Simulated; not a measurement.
A bare RuAl wire along [100], square section, 5 atoms a period (one Ru and four Al, so the wire's composition is RuAl₄, not the 1:1 of bulk RuAl), stretched and compressed along its axis from its relaxed period of 2.689 Å, atoms relaxed at each length.

All values below come from PBE (plane waves to 420 eV, PAW). Mesh 1×1×20. No spin polarisation, so a magnetic state wasn't tested. Periodic along z alone, with about 11 Å of vacuum beside it. An idealised model, cut from the bulk lattice. It keeps the symmetry and period of its start, so it need not be a minimum against all distortions. Buckling under compression is shut out by symmetry and the short period. Energies are free energies at a Fermi–Dirac width of 0.05 eV, from the unstrained cell.

```tsv
strain (%)	energy (meV a period)	axial force (nN)
-3.0	+74	-2.96
-1.5	[?]	[?]
0.0	0	0.00
+1.5	+17	+1.29
+3.0	[?]	[?]
+6.0	+237	+4.26
```

Some entries are withheld; supply them.


- +3.0, energy (meV a period): +65
- +3.0, axial force (nN): +2.46
- -1.5, energy (meV a period): +18
- -1.5, axial force (nN): -1.46
